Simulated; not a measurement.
The structure below was relaxed with PBE (plane waves to 420 eV, PAW, no spin-orbit coupling), at pressure 30 GPa.

Space group P4mm (No. 99); a = b = 3.8529 Å, c = 3.8673 Å, α = β = γ = 90.00°

```csv
atom,site,symmetry,x,y,z
Nb,1b,4mm,0.5000,0.5000,0.4355
K,1a,4mm,0.0000,0.0000,0.9250
O,1b,4mm,0.5000,0.5000,0.9210
O,2c,2mm.,0.0000,0.5000,0.4122
```

**Question.** Write out a cell with all atoms.

**Answer.** 
```xyz
5
Lattice="3.8529 0.0000 0.0000 0.0000 3.8529 0.0000 0.0000 0.0000 3.8673" Properties=species:S:1:pos:R:3 pbc="T T T"
Nb     1.9265     1.9265     1.6843
K      0.0000     0.0000     3.5773
O      1.9265     1.9265     3.5618
O      1.9265     0.0000     1.5942
O      0.0000     1.9265     1.5942
```
This is the conventional cell.

Load acts through the strain it causes; cell and atoms are relaxed under it. No phonon test of stability was made. No other phases were tried under pressure. The cell was made from KNbO3 (space group P4mm, No. 99) by this change: pressure 30 GPa. This is not the structure that KNbO3 has at room temperature and ambient pressure.

The program is an electronic-structure code.
